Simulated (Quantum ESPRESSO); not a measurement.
**σxx against uniaxial strain in rock-salt HfC (space group 225): C11 (Quantum ESPRESSO, PBE)**

```
HfC
1.0
    0.00000     2.32700     2.32700
    2.29209     0.00000     2.32700
    2.29209     2.32700     0.00000
Hf C
1 1
Direct
  0.00000   0.00000   0.00000
  0.50000   0.50000   0.50000
```

Method: PBE, GBRV 1.5 ultrasoft (PBE) pseudopotentials (plane waves; Quantum ESPRESSO 7.5). Settings: ecutwfc = 52 Ry; ecutrho = 416 Ry; occupations = smearing; smearing = fd; degauss = 0.0036749 Ry; potentials = {Hf: hf_pbe_v1.uspp.F.UPF, C: c_pbe_v1.2.uspp.F.UPF}; K_POINTS = automatic 24 24 24 0 0 0; conv_thr = 1e-10 Ry; mixing_beta = 0.5. The cell above is the first row's. The rows stretch one cube axis (x) by the strain ε and hold the other two. Stress is positive in tension. In all rows fractional positions and the k mesh are held.

```csv
ε (%),σxx (GPa)
-1.5,?
-1.0,-5.27
-0.5,-2.54
0.0,0.05
0.5,2.51
1.0,4.83
1.5,7.02
2.0,9.09
```

The 7 complete rows are fitted with a parabola, σxx against ε. Least squares gives σxx = 0.049 + 5.0500·ε - 0.2657·ε². Residuals (row less fit): -0.003, 0.002, 0.001, 0.002, -0.003, -0.006, 0.004; standard error 0.005 (degrees of freedom: 4). The slope at ε = 0, 5.0500 GPa per cent, gives C11 ≈ 100 × 5.0500 = 505 GPa, for the static lattice.

### Question
Predict the withheld σxx at ε = -1.5 from the fit, and compare with the calculation.

### Answer
σxx = 0.049 + 5.0500 × (-1.5) - 0.2657 × (-1.5)² = -8.124 GPa. The calculation gives -8.16 GPa, 0.036 GPa below the prediction (0.2 % of the range of σxx in the table). The row lies outside the fitted rows, so this is an extrapolation. From the scatter of the fitted rows alone, a prediction at this place has a standard error of 0.009 GPa, so the miss is 4.2 times that.

Carrying the step between the two nearest rows on in a straight line would have given -8.00, off by 0.16; series whose last step already gives the withheld value aren't shown. The reference cell has the volume at which an earlier scan in this program and functional put its minimum by a fit. The runs keep the symmetry of the cell, so they don't test it for distortions. The unstrained cell stands at a pressure of -0.05 GPa, and the constants belong to that pressure. By symmetry this strain leaves no force on the atoms; the largest in the rows is 0.000 eV/Å. Spin-orbit coupling is off. Without a gap such slopes are sensitive to mesh and smearing. Cutoffs and mesh are single choices, not tested for convergence of this quantity. Series with a scatter that would blur these digits, or in which a gap closes, are not shown. Strain series were run only where this level's volume lies within 10 % of a first guess from the measured size.

Terms beyond the fitted order, or numerical noise in single rows, can give a miss of this size; the table doesn't tell which.
